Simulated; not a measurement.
# The (110) surface of rock-salt PbSe in its 1x1 cell (cut with top plane Pb + Se, bottom plane Pb + Se), outermost plane spacing 2.20 Å in the ideal cut

Computed with PBE (plane waves to 420 eV, PAW).

Set-up: 12 atoms, Pb6Se6, 11.0 Å thick at the start; mesh 6x4x1; 0.025 eV smearing; dipole correction on; all atoms relaxed; symmetry of the start imposed; no spin, no spin-orbit, no U.

```json
{
  "surface energy (mean of both faces)": "0.27 J/m^2",
  "surface_energy_before_relaxation": "0.48 J/m²",
  "ionisation potential (bulk valence edge below the top vacuum level)": "5.51 eV",
  "electron affinity (the ionisation potential less the bulk band gap)": "5.07 eV",
  "gap_of_the_slab_on_its_k_mesh": "1.02 eV",
  "highest_filled_level_below_the_top_vacuum_level": "4.73 eV",
  "energy_released_by_relaxation": "0.70 eV",
  "cost": "about 7 core-minutes (a rough figure)"
}
```
